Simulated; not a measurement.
```
CELL_PARAMETERS angstrom
      4.13131     0.00000     0.00000
      0.00000     4.13131     0.00000
      0.00000     0.00000     4.13131
ATOMIC_POSITIONS crystal
  Ba 0.50000 0.50000 0.50000
  Sn 0.00000 0.00000 0.00000
  O  0.00000 0.50000 0.00000
  O  0.50000 0.00000 0.00000
  O  0.00000 0.00000 0.50000
```

Levels: band masses from r2SCAN with spin-orbit coupling, rigid bands; dielectric response from PBE.

**Question.** Estimate the Fröhlich constants of electrons and holes, and say whether a simple weak-coupling or strong-coupling formula can give their polar-limited mobilities at 300 K.

**Answer.** electrons: mass 0.20 mₑ, α = 1.14, intermediate coupling to a stiff mode, where neither simple mobility formula holds; holes: mass 1.96 mₑ, α = 3.5, intermediate coupling to a stiff mode, where neither simple mobility formula holds (ε∞ 5.2, static ε 25, LO 48 meV).

Model: isotropic Fröhlich coupling of one parabolic band to one effective longitudinal optical (LO) phonon, from the dielectric constants and phonon modes at the zone centre, chosen so that α equals the sum over the polar modes. Acoustic, nonpolar, intervalley and impurity scattering are left out, and they lower the mobility further; with several valleys or bands the averaged mass is a rough stand-in. Semilocal functionals tend to overestimate ε∞, which makes α low and the mobility high.
